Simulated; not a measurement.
```yaml
crystal:
  lattice:
    - [3.37861, 0.00000, 0.00000]
    - [-1.68931, 2.92596, 0.00000]
    - [0.00000, 0.00000, 6.78222]
  atoms:
    - { symbol: Ta, position: [0.00000, 0.00000, 0.00000] }
    - { symbol: S, position: [0.33333, 0.66667, 0.22598] }
    - { symbol: S, position: [0.66667, 0.33333, 0.77402] }
```

The cell was generated from a structure type, relaxed within its symmetry, and need not be the phase found at ambient conditions. Spin-orbit coupling is not included, nor is a dispersion correction, so PBE leaves the layers too far apart.

Is this relaxed cell dynamically stable according to harmonic phonons (finite displacements on a 6×6×4 mesh, PBE functional, plane-wave PAW, k mesh 12×12×8, methfessel-paxton smearing of 0.15 eV)? If not, where on the 6×6×4 mesh is the strongest instability?

No. The softest mode on the mesh is 39i cm⁻¹ at q = (0.000, 0.333, -0.250) in fractions of the reciprocal vectors of this cell, and 36 of the 144 wave vectors of the mesh carry a mode beyond 15i cm⁻¹.
